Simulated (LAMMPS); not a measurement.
MD from the crystal across the composition of CeO2 (fluorite) with a share x of Ce sites La and one O vacancy for every two La, which keeps the cell neutral; all at 1500 K and zero pressure. Enthalpies count from separated ions, not from neutral atoms or the elements.

All values are model results, not measurements: classical MD, Buckingham potential of Lewis and Catlow, J. Phys. C 18, 1149 (1985), first set, used with rigid ions (no shells), PPPM sums, short-range terms cut at 10 Å, modified for these runs by an r^-4 repulsive force inside the short-range force's maximum, run in LAMMPS.

```
x                       volume                                                         state                   enthalpy  T (K)
----  ------------------------  ------------------------------------------------------------  -------------------------  -----
0.08  14.4438 ± 0.0008 Å³/atom  superionic: O diffuses in a host lattice that stays in place  -33.2198 ± 0.0005 eV/atom   1500
0.16    14.764 ± 0.001 Å³/atom  superionic: O diffuses in a host lattice that stays in place  -32.6280 ± 0.0007 eV/atom   1500
0.3     15.386 ± 0.002 Å³/atom           crystal in place, with slow hops of O within 100 ps    -31.512 ± 0.001 eV/atom   1500
```

Caution: the potential ionic pair potential lewis1985a is fitted to static crystal properties with a polarisable anion, which is rigid here.

Caution: the random arrangement on this lattice is imposed, and need not be a phase that exists in equilibrium.

Caution (rows 0.08; 0.16): a run this short can hold a crystal over, or a liquid under, the potential's own melting point, which these runs don't give.

States go by the mean squared displacement: a species diffuses where it passes 1.5 Å², still rises and gives D over 1e-6 cm²/s; a crystal has left its structure where atoms lie 0.35 Å off their sites on average or a cubic box changes its shape by 3 %, or the axial ratios of another lie 8 % off the starting cell's, which the potential's own relaxation can also do.

The ± values are statistical; the model's systematic error is not in them.
